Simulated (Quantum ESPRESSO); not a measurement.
**A self-consistent single point of PbTiO₃ (P4mm, 5 atoms in the cell) with Quantum ESPRESSO**

Level of theory: PBE, GBRV 1.5 ultrasoft (PBE) pseudopotentials (plane waves; Quantum ESPRESSO).

The input file:

```fortran
&control
 calculation = 'scf'
 prefix = 'pwscf'
 outdir = './out'
 pseudo_dir = './'
 tprnfor = .true.
 tstress = .true.
/
&system
 ibrav = 0
 nat = 5
 ntyp = 3
 ecutwfc = 50
 ecutrho = 400
 occupations = 'smearing'
 smearing = 'fermi-dirac'
 degauss = 0.0036749
/
&electrons
 conv_thr = 1.0d-9
 mixing_beta = 0.3
/
ATOMIC_SPECIES
Ti    47.8670  ti_pbe_v1.4.uspp.F.UPF
Pb   207.2000  pb_pbe_v1.uspp.F.UPF
O     15.9990  o_pbe_v1.2.uspp.F.UPF
CELL_PARAMETERS bohr
   7.2343251393     0.0000000000     0.0000000000
   0.0000000000     7.2343251393     0.0000000000
   0.0000000000     0.0000000000     7.6980639303
ATOMIC_POSITIONS crystal
Ti    0.5000000000    0.5000000000    0.5380000000
Pb    0.0000000000    0.0000000000    0.0000000000
O     0.5000000000    0.5000000000    0.1120000000
O     0.0000000000    0.5000000000    0.6120000000
O     0.5000000000    0.0000000000    0.6120000000
K_POINTS automatic
7 7 7  0 0 0
```

The program printed (abridged):

```
     Message from routine setup:
     using ibrav=0 with symmetry is DISCOURAGED, use correct ibrav instead
     G-vector sticks info
     --------------------
     sticks:   dense  smooth     PW     G-vecs:    dense   smooth      PW
     Sum        1669     845    241                54349    19287    3083

     bravais-lattice index     =            0
     lattice parameter (alat)  =       7.2343  a.u.
     unit-cell volume          =     402.8817 (a.u.)^3
     number of atoms/cell      =            5
     number of atomic types    =            3
     number of electrons       =        44.00
     number of Kohn-Sham states=           26
     kinetic-energy cutoff     =      50.0000  Ry
     charge density cutoff     =     400.0000  Ry
     scf convergence threshold =      1.0E-09
     mixing beta               =       0.3000
     number of iterations used =            8  plain     mixing
     Exchange-correlation= SLA  PW   PBE  PBE
                           (   1   4   3   4   0   0   0)

     crystal axes: (cart. coord. in units of alat)
               a(1) = (   1.000000   0.000000   0.000000 )
               a(2) = (   0.000000   1.000000   0.000000 )
               a(3) = (   0.000000   0.000000   1.064103 )

     reciprocal axes: (cart. coord. in units 2 pi/alat)
               b(1) = (  1.000000  0.000000  0.000000 )
               b(2) = (  0.000000  1.000000  0.000000 )
               b(3) = (  0.000000  0.000000  0.939759 )

     ./ti_pbe_v1.4.uspp.F.UPF
     Pseudo is Ultrasoft + core correction, Zval = 12.0
     Using radial grid of  851 points,  6 beta functions with:
     Q(r) pseudized with  6 coefficients,  rinner =    1.000   1.000   1.000
                                                       1.000   1.000

     ./pb_pbe_v1.uspp.F.UPF
     Pseudo is Ultrasoft + core correction, Zval = 14.0
     Using radial grid of  899 points,  6 beta functions with:
     Q(r) pseudized with  6 coefficients,  rinner =    1.000   1.000   1.000
                                                       1.000   1.000

     ./o_pbe_v1.2.uspp.F.UPF
     Pseudo is Ultrasoft + core correction, Zval =  6.0
     Using radial grid of  737 points,  5 beta functions with:
     Q(r) pseudized with  8 coefficients,  rinner =    0.900   0.900   0.900
                                                       0.900   0.900

     atomic species   valence    mass     pseudopotential
     Ti               12.00    47.86700     Ti( 1.00)
     Pb               14.00   207.20000     Pb( 1.00)
     O                 6.00    15.99900     O ( 1.00)

      8 Sym. Ops. (no inversion) found

   Cartesian axes

     site n.     atom                  positions (alat units)
         1        Ti     tau(   1) = (   0.5000000   0.5000000   0.5724872  )
         2        Pb     tau(   2) = (   0.0000000   0.0000000   0.0000000  )
         3        O      tau(   3) = (   0.5000000   0.5000000   0.1191795  )
         4        O      tau(   4) = (   0.0000000   0.5000000   0.6512308  )
         5        O      tau(   5) = (   0.5000000   0.0000000   0.6512308  )

     number of k points=    40  Fermi-Dirac smearing, width (Ry)=  0.0037
                       cart. coord. in units 2pi/alat
        k(    1) = (   0.0000000   0.0000000   0.0000000), wk =   0.0058309
        k(    2) = (   0.0000000   0.0000000   0.1342513), wk =   0.0116618
        k(    3) = (   0.0000000   0.0000000   0.2685026), wk =   0.0116618
   [... 37 lines left out ...]

     Dense  grid:    54349 G-vectors     FFT dimensions: (  48,  48,  50)

     Smooth grid:    19287 G-vectors     FFT dimensions: (  36,  36,  36)

     Initial potential from superposition of free atoms

     starting charge      42.9976, renormalised to      44.0000

     negative rho (up, down):  1.765E-02 0.000E+00

     Self-consistent Calculation

     iteration #  1     ecut=    50.00 Ry     beta= 0.30
     Davidson diagonalization with overlap
     ethr =  1.00E-02,  avg # of iterations =  2.0

     negative rho (up, down):  1.664E-02 0.000E+00

     total energy              =    -380.57396616 Ry
     estimated scf accuracy    <       1.03421215 Ry

     iteration #  2     ecut=    50.00 Ry     beta= 0.30
     Davidson diagonalization with overlap
     ethr =  2.35E-03,  avg # of iterations =  2.0

     negative rho (up, down):  1.608E-02 0.000E+00

     total energy              =    -380.67906085 Ry
     estimated scf accuracy    <       0.16679343 Ry

     iteration #  3     ecut=    50.00 Ry     beta= 0.30
     Davidson diagonalization with overlap
     ethr =  3.79E-04,  avg # of iterations =  3.7

     negative rho (up, down):  1.604E-02 0.000E+00

     total energy              =    -380.69792759 Ry
     estimated scf accuracy    <       0.03215352 Ry

   [... 9 blocks of this kind left out ...]

     iteration # 13     ecut=    50.00 Ry     beta= 0.30
     Davidson diagonalization with overlap
     ethr =  1.41E-11,  avg # of iterations =  5.1

     negative rho (up, down):  1.643E-02 0.000E+00

     total energy              =    -380.70024952 Ry
     estimated scf accuracy    <          3.5E-09 Ry

     iteration # 14     ecut=    50.00 Ry     beta= 0.30
     Davidson diagonalization with overlap
     ethr =  8.04E-12,  avg # of iterations =  3.0

     negative rho (up, down):  1.643E-02 0.000E+00

     End of self-consistent calculation

          k = 0.0000 0.0000 0.0000 (  2421 PWs)   bands (ev):

   -45.1038 -21.5486 -21.3877 -21.3877  -6.9484  -5.8227  -5.5735  -4.0047
    -4.0047  -3.9676  -3.8872  -3.7749   5.3917   7.3166   7.3166   7.7950
     9.0392   9.0392   9.4504   9.6046  10.0021  10.0021  13.3191  14.4165
    14.4165  16.0268

          k = 0.0000 0.0000 0.1343 (  2413 PWs)   bands (ev):

   -45.1037 -21.5568 -21.3873 -21.3873  -6.8777  -5.8038  -5.5503  -4.0108
    -4.0108  -3.9671  -3.8828  -3.7994   4.9992   7.3285   7.3285   8.0810
     8.9654   8.9654   9.4224   9.4887  10.0449  10.0449  13.3181  14.5888
    14.5888  16.0288

   [... 38 blocks of this kind left out ...]

     the Fermi energy is    12.3666 ev

!    total energy              =    -380.70024954 Ry
     estimated scf accuracy    <          2.0E-10 Ry
     smearing contrib. (-TS)   =      -0.00000000 Ry
     internal energy E=F+TS    =    -380.70024954 Ry

     The total energy is F=E-TS. E is the sum of the following terms:
     one-electron contribution =     -79.56145818 Ry
     hartree contribution      =      70.73627789 Ry
     xc contribution           =    -103.63228637 Ry
     ewald contribution        =    -268.24278288 Ry

     convergence has been achieved in  14 iterations

     negative rho (up, down):  1.643E-02 0.000E+00

     Forces acting on atoms (cartesian axes, Ry/au):

     atom    1 type  1   force =     0.00000000    0.00000000    0.02387684
     atom    2 type  2   force =     0.00000000    0.00000000    0.01612586
     atom    3 type  3   force =     0.00000000    0.00000000   -0.04931438
     atom    4 type  3   force =     0.00000000    0.00000000    0.00465585
     atom    5 type  3   force =     0.00000000    0.00000000    0.00465585

     Total force =     0.057493     Total SCF correction =     0.000021

     negative rho (up, down):  1.643E-02 0.000E+00
          total   stress  (Ry/bohr**3)                   (kbar)     P=      163.50
   0.00108195   0.00000000   0.00000000          159.16        0.00        0.00
   0.00000000   0.00108195   0.00000000            0.00      159.16        0.00
   0.00000000   0.00000000   0.00117052            0.00        0.00      172.19

   JOB DONE.
```

The run converged in 14 iterations.

The starting cell has typed, rounded lattice constants, without a prior relaxation at this level. Its lattice was rescaled by a random factor within 2.5 % of one. With a pressure of about 16 GPa the cell is away from its equilibrium volume at this level. Forces in this geometry exceed 1 eV/Å.

Cost on one core of a shared machine: roughly 60 s.
